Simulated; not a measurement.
```yaml
crystal:
  lattice:
    - [3.58768, 0.00000, 0.00000]
    - [0.00000, 5.07376, 0.00000]
    - [0.00000, 0.00000, 7.17577]
  atoms:
    - { symbol: Hf, position: [0.00000, 0.00000, 0.87564] }
    - { symbol: Zr, position: [0.50000, 0.50000, 0.62562] }
    - { symbol: Zr, position: [0.00000, 0.00000, 0.37438] }
    - { symbol: Hf, position: [0.50000, 0.50000, 0.12436] }
    - { symbol: O, position: [0.50000, 0.75102, 0.87622] }
    - { symbol: O, position: [0.00000, 0.24898, 0.62623] }
    - { symbol: O, position: [0.50000, 0.74898, 0.37377] }
    - { symbol: O, position: [0.00000, 0.25102, 0.12378] }
    - { symbol: O, position: [0.50000, 0.24898, 0.87622] }
    - { symbol: O, position: [0.00000, 0.75102, 0.62623] }
    - { symbol: O, position: [0.50000, 0.25102, 0.37377] }
    - { symbol: O, position: [0.00000, 0.74898, 0.12378] }
```

No spin polarisation.

Calculations: r2SCAN (PAW, spin-orbit coupling left out). k-mesh 9×7×5 (Γ-centred); smearing 0.05 eV (Fermi–Dirac).

Estimate the band gap.

3.96 eV.

Estimate the gap character (in this cell's own zone, which can be folded).

Direct at Γ.

Each cell is one ordered arrangement of few atoms, which overstates ordering effects compared with a random alloy. With Hf present, leaving out spin-orbit coupling can change the band edges. Whether these cells are dynamically stable was not tested. The cell was made from ZrO2 by this change: x(Hf) = 0.5, 12 atoms, Pmmn.
